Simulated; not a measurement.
System: Hg (R-3m, No. 166). Method: rVV10 (PAW).

Numerical settings: plane-wave cutoff 520 eV, 20×20×20 k mesh, Fermi–Dirac smearing 0.05 eV, scalar-relativistic PAW data made under PBE.

Properties against volume:

Shape and atoms are relaxed at each volume. The smallest volume relaxed to a distinctly more elongated cell (c jumps from 5.816 to 6.133 Å), so its pressure doesn't continue the curve of the other four, and one equation of state shouldn't be fitted through all five. The relaxation started from the published cell of α-mercury at 22.99 Å³/atom, far denser than the volumes here and with a clearly larger c/a. The relaxed cells keep its space group but not its shape: they lie closer to simple cubic, so the table doesn't describe real α-mercury under pressure.

```
V (Å³/atom)  P (GPa)  c (Å)  a (Å)
-----------  -------  -----  -----
27.800          0.81  6.133  3.963
28.379          0.52  5.816  4.111
28.959          0.01  5.817  4.153
29.538         -0.43  5.808  4.197
30.117         -0.80  5.802  4.240
```

Note: the relaxation could not lower the start's symmetry, so the cell can be a saddle point above a distorted one.
